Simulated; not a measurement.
Input:

```yaml
crystal:
  lattice:
    - [0.06611, 3.22804, 3.22804]
    - [3.22804, 0.06611, 3.22804]
    - [3.22804, 3.22804, 0.06611]
  atoms:
    - { symbol: Sn, position: [0.00000, 0.00000, 0.00000] }
    - { symbol: Te, position: [0.50000, 0.50000, 0.50000] }
```

The numbers are results of r2SCAN with spin-orbit coupling, rigid bands (plane waves, PAW), not measurements. Condition of this run: uniaxial stress along [111] of -1 GPa (compression positive) (the target of the relaxation). How the cell was made: cell and atoms relaxed with r2SCAN, then loaded as said. The cell is centrosymmetric (R-3m), without the polar shift of Sn against Te that ferroelectric SnTe has.

Q: Is this a good metal at this level?

A: No. No gap is resolved, and few carriers conduct, as in a semimetal or a zero-gap semiconductor. N(E_F) is roughly 0.017 states/eV a cell at 300 K and the Drude plasma energy along each Cartesian axis roughly 0.4 eV, far under that of a simple or noble metal. Both values are rough, since the 12 × 12 × 12 k-mesh barely samples such small pockets.
